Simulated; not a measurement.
Band offsets of Ge less Si at a (001) junction, both in the diamond structure, held in the plane to the lattice of Si strained by -1 %, plain interfaces, from a 6/6 superlattice relaxed at PBE. Every level ran on that geometry; hybrids on coarser meshes.

Methods: PBE (plane waves to 420 eV, PAW); HSE06 (plane waves to 420 eV, PAW); HSE06 with spin-orbit coupling (plane waves to 420 eV, PAW). Geometries and values that name no level are of the first. Values not marked SOC have no spin–orbit coupling; PBE gaps are too small against experiment. Its k-point mesh 8×8×1, Fermi–Dirac width 0.01 eV. HSE06 ran on meshes of its own (5×5×4, 5×5×1, 5×5×3); its edges and gaps are taken over the mesh and over extra points off it, mostly where PBE has its edges.

```csv
level,valence offset (eV),conduction offset (eV)
HSE06,+0.96,+0.21
HSE06+SOC,+1.05,+0.21
```

Why is there no PBE row?

PBE closes the gap, or all but closes it, in a layer or in the superlattice, so band counts don't tell its edges and its line-up can't be trusted.
